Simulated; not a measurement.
Start from CdS in the wurtzite structure (space group P6_3mc, No. 186; a = 4.1643 Å, c = 6.7688 Å). Axes: x lies along a and z along c of the hexagonal cell.

Modification: strain tensor (xx, yy, zz, yz, xz, xy) = (−1.79, −0.12, +0.46, −0.11, +0.86, +1.03) %, atoms relaxed at fixed cell.

All numbers come from Kohn–Sham DFT with the r2SCAN functional, run with PAW and 500 eV plane waves, no spin-orbit coupling, earlier PAW set.

Problem. Give the band edges at the high-symmetry points of the new zone, measured from its valence-band maximum. The labels are those of the triclinic zone and don't follow the x, y and z axes: X is the zone-boundary point along c* (A of the hexagonal zone), Y, Z and T come from the three M points, and R, U and V from the three L points.

Solution. 
```
point  valence edge (eV)  conduction edge (eV)
-----  -----------------  --------------------
Γ                   0.00                  1.58
X                  -0.37                  3.26
Y                  -0.75                  4.18
Z                  -0.77                  4.14
R                  -1.40                  3.71
T                  -0.88                  3.95
U                  -1.33                  3.75
V                  -1.31                  3.79
```

The gap is 1.58 eV, direct at Γ.

Stability against distortions was not tested. k-point labels follow each cell's own Brillouin zone.
